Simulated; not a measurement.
## A constructed model of the (110) surface of bcc Ta, a pseudomorphic layer of Rh in the host's stacking (bottom of the slab: a bare face, its two planes held)

Method: PBE (plane waves to 420 eV, PAW).

Model: 7-atom slab, 14.5 Å thick at the start, 14x14x1 mesh, Fermi-Dirac 0.1 eV, dipole correction, 2 atoms held, the rest relaxed; held to the start's symmetry, so lower structures may exist; no spin, no spin-orbit, no U. It is one candidate, not shown to be the stable structure of the face.

| Quantity | Result |
|---|---|
| work function of the top face | 4.39 eV |
| energy released by relaxation (from a start with the Rh layer set too far out; it sinks by 0.84 Å, so this is no property of the surface) | 1.45 eV |
| cost | roughly 9 core-minutes |
